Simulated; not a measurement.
**A short convergence ladder for Fe3Ge (Pm-3m, 4 atoms in the cell)**

```yaml
crystal:
  lattice:
    - [3.64952, 0.00000, 0.00000]
    - [0.00000, 3.64952, 0.00000]
    - [0.00000, 0.00000, 3.64952]
  atoms:
    - { symbol: Fe, position: [0.00000, 0.50000, 0.50000], spin: 4.0 }
    - { symbol: Fe, position: [0.50000, 0.00000, 0.50000], spin: 4.0 }
    - { symbol: Fe, position: [0.50000, 0.50000, 0.00000], spin: 4.0 }
    - { symbol: Ge, position: [0.00000, 0.00000, 0.00000] }
```
(The spins are starting values, not results.)

Base method: LDA (PW92), default PAW files made with PBE (plane waves).

Base settings: basis.ecutwfc = 420 eV; kpoints.mp_grid.grid = 9 9 9; hamiltonian.xc = lda; hamiltonian.pseudopotentials = {kind: paw} (the program's default PAW files); magnetization.spin_polarized = true; scf.occupations.method = gaussian; scf.occupations.width = 0.1 eV.

Core times come from one kind of shared machine, to one figure; runs under 30 s give none.

**The force threshold of a relaxation**

On Fe3Ge (P4mm, 4 atoms in the cell): one atom moved by 0.15 angstrom.

In this ladder: relax = atoms.

The mesh stays at the base's, so the ladder's end is converged at best in this setting alone.

Only quantities that move along the ladder and can be compared are tabulated.

```csv
relax.f_tol,largest force left (eV/Å),relaxation steps,core time / last (rough)
0.2 eV/Å,0.0088,3,0.6
0.1 eV/Å,0.0089,4,0.7
0.05 eV/Å,0.0089,4,0.7
0.03 eV/Å,0.0089,4,0.7
0.02 eV/Å,0.0089,4,0.7
0.01 eV/Å,0.0090,4,0.7
0.005 eV/Å,0.0001,5,0.8
0.002 eV/Å,0.0001,5,0.9
0.001 eV/Å,0.0001,6,1
```

Coarsest relax.f_tol that holds the largest force left within 0.005 eV/Å of the last step, with all finer ones: 0.005 eV/Å; the step before is off by 0.0089 eV/Å.

On the base run: the starting cell comes from a database of computed structures (which also holds hypothetical and non-ambient phases and stackings), without a prior relaxation at this level. Its lattice was rescaled by up to half a per cent. The magnetic order is the one reached from the typed start; others were not searched systematically. In the base run, with a pressure of about -17 GPa the cell is away from its equilibrium volume at this level.

Keys are those of the program.
